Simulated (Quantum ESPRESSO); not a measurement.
**Several settings varied on a (001) slab of SrC2 (cut from a parent of space group no. 15; 6 atoms in the cell)**

```
SrC2
1.0
    4.18793     0.00000     0.00000
   -2.36830     3.77196     0.00000
    0.00000     0.00000    20.59288
C Sr
4 2
Direct
  0.15984   0.43298   0.52084
  0.13641   0.21514   0.47916
  0.79844   0.75228   0.66008
  0.49781   0.89585   0.33992
  0.47914   0.06074   0.59046
  0.81711   0.58739   0.40954
```

Base method: LDA (PZ), GBRV 1.5 ultrasoft (LDA) pseudopotentials (plane waves; Quantum ESPRESSO).

Base settings: ecutwfc = 40 Ry; ecutrho = 200 Ry; occupations = smearing; smearing = fd; degauss = 0.000734986 Ry; potentials = {C: c_lda_v1.2.uspp.F.UPF, Sr: sr_lda_v1.uspp.F.UPF}; K_POINTS = automatic 3 3 1 0 0 0; conv_thr = 1e-10 Ry; mixing_beta = 0.4.

The count of work is k-points × plane waves × bands × iterations; it is no time. 

**The vacuum**

The mesh stays at the base's, so the ladder's end is converged at best in this setting alone.

Only quantities that move along the ladder and can be compared are tabulated.

```csv
vacuum between outermost atoms (Å),free energy less the last step's (meV/atom),largest difference of a force vector from the last step's (eV/Å),count of work / last
3.0,-124.52,0.972,0.25
5.0,-2.94,0.070,0.30
14.0,0.00,0.000,0.53
30.0,0.00,0.000,1.0
```

Smallest vacuum between outermost atoms (Å) that holds the forces within 0.005 eV/Å of the last step, with all finer ones: 14.0; the step before is off by 0.070 eV/Å.

Smallest vacuum between outermost atoms (Å) that holds the free energy within 1 meV/atom of the last step, with all finer ones: 14.0; the step before is off by 2.9 meV/atom.

**The k-point mesh**

Only quantities that move along the ladder and can be compared are tabulated.

```csv
K_POINTS,free energy less the last step's (meV/atom),largest difference of a force vector from the last step's (eV/Å),count of work / last
automatic 2 2 1 0 0 0,-9.36,0.364,0.023
automatic 3 3 1 0 0 0,-9.35,0.119,0.025
automatic 4 4 1 0 0 0,4.51,0.064,0.052
automatic 20 19 1 0 0 0,0.00,0.000,1.0
```

Coarsest K_POINTS that holds the forces within 0.02 eV/Å: not settled: the last two steps still differ by 0.064 eV/Å, over half the tolerance, so the ladder does not show it.

Coarsest K_POINTS that holds the free energy within 5 meV/atom: not settled: the last two steps still differ by 4.5 meV/atom, over half the tolerance, so the ladder does not show it.

Two neighbours can agree and both be off: automatic 2 2 1 0 0 0 and automatic 3 3 1 0 0 0 differ by 0.01 meV/atom in the free energy, yet lie about 9.3 meV/atom from the last step.

**The plane-wave cutoff**

Moved along: ecutrho.

The mesh stays at the base's, so the ladder's end is converged at best in this setting alone.

Only quantities that move along the ladder and can be compared are tabulated.

```csv
ecutwfc,free energy less the last step's (meV/atom),largest difference of a force vector from the last step's (eV/Å),count of work / last
20 Ry,117.26,0.151,0.11
24 Ry,23.15,0.044,0.17
28 Ry,11.06,0.020,0.21
40 Ry,5.45,0.011,0.34
80 Ry,0.00,0.000,1.0
```

Coarsest ecutwfc that holds the forces within 0.005 eV/Å: not settled: the last two steps still differ by 0.011 eV/Å, over half the tolerance, so the ladder does not show it.

Coarsest ecutwfc that holds the free energy within 5 meV/atom: not settled: the last two steps still differ by 5.5 meV/atom, over half the tolerance, so the ladder does not show it.

On the base run: the starting cell comes from a database of computed structures (which also holds hypothetical and non-ambient phases and stackings), without a prior relaxation at this level. The slab is cut from that crystal, and its faces are unrelaxed. The cut goes through C2 pairs: only the pair in the middle is whole, and each face ends in a single C atom with a broken C–C bond, so this is no realistic surface of the carbide. Its lattice was rescaled by up to half a per cent. Spin polarisation is off, though cut faces can carry moments; the slab shows no gap. Without a gap this mesh is coarse (it stands for a supercell whose shortest in-plane vector is 13 Å).
